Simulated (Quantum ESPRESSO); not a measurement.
## Effort and miss along a sweep of K_POINTS: the (100) slab of Ge (cut from a parent of space group no. 227; 8 atoms in the cell)

Cell: a = 3.9674 Å, b = 5.6107 Å, c = 21.9310 Å, α = 90.00°, β = 90.00°, γ = 135.00°.

Method of the run: PBE, PSlibrary PAW (PBE) pseudopotentials (plane waves; Quantum ESPRESSO).

Base settings: ecutwfc = 30 Ry; ecutrho = 180 Ry; occupations = smearing; smearing = cold; degauss = 0.0099958 Ry; mixing_mode = local-TF; potentials = {Ge: Ge.pbe-n-kjpaw_psl.1.0.0.UPF}; K_POINTS = automatic 8 8 1 0 0 0; conv_thr = 1e-10 Ry; mixing_beta = 0.3.

Misses are taken against the tightest run, automatic 28 28 1 0 0 0, which need not be fully converged itself. The energy is the free energy per atom.

The count of work is k-points × plane waves × bands × iterations; it is no time, and leaves out set-up, grids and terms that scale otherwise. Core times come from one kind of shared machine and are given to one figure; runs under 30 s give none.

The starting cell comes from a database of computed structures (which also holds hypothetical and non-ambient phases and stackings), without a prior relaxation at this level. The slab is cut from that crystal, and its faces are unrelaxed. Its lattice was rescaled in the plane by a random factor within 2.5 % of one. Spin polarisation is off, though cut faces can carry moments; the slab shows no gap.

The runs (K_POINTS): automatic 1 1 1 0 0 0 | automatic 2 2 1 0 0 0 | automatic 3 3 1 0 0 0 | automatic 4 4 1 0 0 0 | automatic 5 5 1 0 0 0 | automatic 7 7 1 0 0 0 | automatic 8 8 1 0 0 0 | automatic 9 9 1 0 0 0 | automatic 11 11 1 0 0 0 | automatic 13 13 1 0 0 0 | automatic 15 15 1 0 0 0 | automatic 18 18 1 0 0 0 | automatic 23 23 1 0 0 0 | automatic 28 28 1 0 0 0.

Question: Which is the coarsest setting among those run that, with all tighter ones, holds the energy within 10 meV/atom of the reference, and what does it save?

Answer: automatic 7 7 1 0 0 0, off by 5.9 meV/atom; it needs 0.077 of the reference's count of work and about 0.09 of the reference's time.

Question: Which is the coarsest setting among those run that, with all tighter ones, holds the energy within 5 meV/atom of the reference, and what does it save?

Answer: automatic 8 8 1 0 0 0, off by 2.3 meV/atom; it needs 0.11 of the reference's count of work and about 0.10 of the reference's time.

Question: For at most 0.05 times the reference's count of work, which run misses the energy least?

Answer: automatic 5 5 1 0 0 0, with a miss of 17 meV/atom at a count of 0.038.

Question: What does the step from automatic 7 7 1 0 0 0 to automatic 15 15 1 0 0 0 buy?

Answer: It takes the miss in the energy from 5.9 to 0.02 meV/atom, for 3.9 times the count of work and roughly 4 times the time.

| K_POINTS | energy less reference (meV/atom) | largest difference in the force on any atom (eV/Å) | count of work / reference | core time / reference (rough) |
|---|---|---|---|---|
| automatic 1 1 1 0 0 0 | 2473.46 | 0.721 | 0.0075 | 0.06 |
| automatic 2 2 1 0 0 0 | 306.94 | 0.432 | 0.018 | 0.05 |
| automatic 3 3 1 0 0 0 | 109.73 | 0.119 | 0.020 | 0.06 |
| automatic 4 4 1 0 0 0 | 35.13 | 0.291 | 0.042 | 0.1 |
| automatic 5 5 1 0 0 0 | 16.58 | 0.170 | 0.038 | 0.09 |
| automatic 7 7 1 0 0 0 | 5.95 | 0.032 | 0.077 | 0.09 |
| automatic 8 8 1 0 0 0 | 2.32 | 0.043 | 0.11 | 0.10 |
| automatic 9 9 1 0 0 0 | -0.22 | 0.025 | 0.12 | 0.2 |
| automatic 11 11 1 0 0 0 | 1.15 | 0.015 | 0.15 | 0.2 |
| automatic 13 13 1 0 0 0 | 0.29 | 0.009 | 0.22 | 0.2 |
| automatic 15 15 1 0 0 0 | -0.02 | 0.004 | 0.30 | 0.3 |
| automatic 18 18 1 0 0 0 | 0.15 | 0.003 | 0.44 | 0.5 |
| automatic 23 23 1 0 0 0 | 0.01 | 0.002 | 0.69 | 0.8 |
| automatic 28 28 1 0 0 0 | 0.00 | 0.000 | 1.0 | 1 |
